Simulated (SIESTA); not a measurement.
Several settings converged on a (100) slab of LiI (cut from a parent of space group no. 225; 8 atoms in the cell)

```
CELL_PARAMETERS angstrom
      4.27807     0.00000     0.00000
     -4.27807     4.27807     0.00000
      0.00000     0.00000    23.07509
ATOMIC_POSITIONS crystal
  I  0.00000 0.00000 0.30336
  I  0.00000 0.50000 0.43445
  I  0.00000 0.00000 0.56555
  I  0.00000 0.50000 0.69664
  Li 0.00000 0.00000 0.43445
  Li 0.00000 0.50000 0.30336
  Li 0.00000 0.00000 0.69664
  Li 0.00000 0.50000 0.56555
```

Base method: GGA PBE, numerical atomic orbitals DZP, PseudoDojo PBE standard norm-conserving potentials (rewritten from UPF to PSML) run with SIESTA.

Base settings: XC.functional = GGA; XC.authors = PBE; potentials = PseudoDojo PBE standard; PAO.BasisSize = DZP; PAO.EnergyShift = 0.01 Ry; MeshCutoff = 300 Ry; kgrid.MonkhorstPack = 7 7 1; OccupationFunction = FD; ElectronicTemperature = 50 meV; PAO.Polarization.NonPerturbative = true.

Core times come from one kind of shared machine, to one figure; runs under 30 s give none.

**The k-point mesh**

Only quantities that move along the ladder and can be compared are tabulated.

```csv
kgrid.MonkhorstPack,free energy less the last step's (meV/atom),largest difference of a force vector from the last step's (eV/Å)
2 2 1,130.90,0.122
3 3 1,16.17,0.014
4 4 1,2.73,0.003
5 5 1,0.51,0.001
6 6 1,0.11,0.000
7 7 1,0.02,0.000
8 8 1,0.01,0.000
9 9 1,0.00,0.000
11 11 1,0.00,0.000
13 13 1,0.00,0.000
15 15 1,0.00,0.000
17 17 1,0.00,0.000
20 20 1,0.00,0.000
```

Coarsest kgrid.MonkhorstPack that holds the forces within 0.005 eV/Å of the last step, with all finer ones: 4 4 1; the step before is off by 0.014 eV/Å.

Coarsest kgrid.MonkhorstPack that holds the free energy within 2 meV/atom of the last step, with all finer ones: 5 5 1; the step before is off by 2.7 meV/atom.

**The depth of the slab**

On the (100) slab of LiI (cut from a parent of space group no. 225; 4 atoms in the cell), and deeper slabs.

The mesh stays at the base's, so the ladder's end is converged at best in this setting alone.

Only quantities that move along the ladder and can be compared are tabulated; forces are left out, as grid noise moves with the cell.

```tsv
atoms	gap on the mesh (eV)	core time / last (rough)
4	4.334	–
8	4.259	0.3
12	4.260	0.8
16	4.262	0.8
20	4.259	1
```

Smallest size that holds the gap on the mesh within 0.02 eV of the last step, with all finer ones: 8, at about 0.3 of the last step's time; the step before is off by 0.075 eV.

On the base run: the starting cell has typed, rounded lattice constants, without a prior relaxation at this level. The slab is cut from that crystal, and its faces are unrelaxed. Its lattice was rescaled by up to half a per cent. Spin-orbit coupling is off. Spin polarisation is off, though cut faces can carry moments; a gap of a slab can lie between surface states. Values carry the incompleteness of an atom-centred basis.
